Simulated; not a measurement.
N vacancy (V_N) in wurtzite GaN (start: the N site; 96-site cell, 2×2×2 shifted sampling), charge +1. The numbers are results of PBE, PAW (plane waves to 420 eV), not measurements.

| Item | Result |
|---|---|
| total energy of the defect cell | -199684.0571 eV |
| total energy of the perfect cell | -200060.1412 eV |
| μ(N) in N2 molecule in a box, atoms added −1 | -384.0131 eV |
| Δμ(N), N-rich | 0.000 eV |
| valence-band maximum on the cell's zero | 9.259 eV |
| image correction with alignment | 0.086 eV |
| Fermi level above the maximum | 0.50 eV |

### Question
Work out the formation energy.

### Answer
E_f = E(defect) − E(perfect) − Σ n μ + q (E_VBM + E_F) + E_corr = 376.084 − (384.013) + (9.759) + (0.086) = 1.92 eV.
